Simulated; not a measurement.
For InSb (Cmcm, No. 63, 12 atoms in the cell; start mp-20253; a measured phase of this formula has another space group), PBE-D3(BJ) (PAW) gives:

* **volume per atom**: 27.38 Å³/atom
* **formation enthalpy**: -0.016 eV/atom

What does r²SCAN-D4 (PAW) give for the same quantities?


- equilibrium volume per atom: 28.27 Å³/atom (rises by 3.3 %)
- formation enthalpy: -0.066 eV/atom (moves by -0.050 eV/atom)

Changes are worked out from the printed values.

Unless a cell is named, each level is at its own relaxed cell (PBE-D3(BJ) 27.38, r²SCAN-D4 28.27 Å³/atom). The two cells also differ in shape and atomic positions: from PBE-D3(BJ) to r²SCAN-D4, c grows from 17.46 to 18.29 Å while b shrinks from 6.26 to 6.16 Å, and atoms shift along b. The changes above therefore include a change of structure within the same space group.

Levels without +SOC leave out spin–orbit coupling, which shifts energies and cells of such heavy elements.

Caveats: the relaxation could not lower the start's symmetry, so the cell can be a saddle point above a distorted one (PBE-D3(BJ), r²SCAN-D4). The program's density-functional and Hartree–Fock values are scalar-relativistic unless marked +SOC, with PAW data made under PBE.

A start named mp-… is a Materials Project structure, which need not be a measured phase.
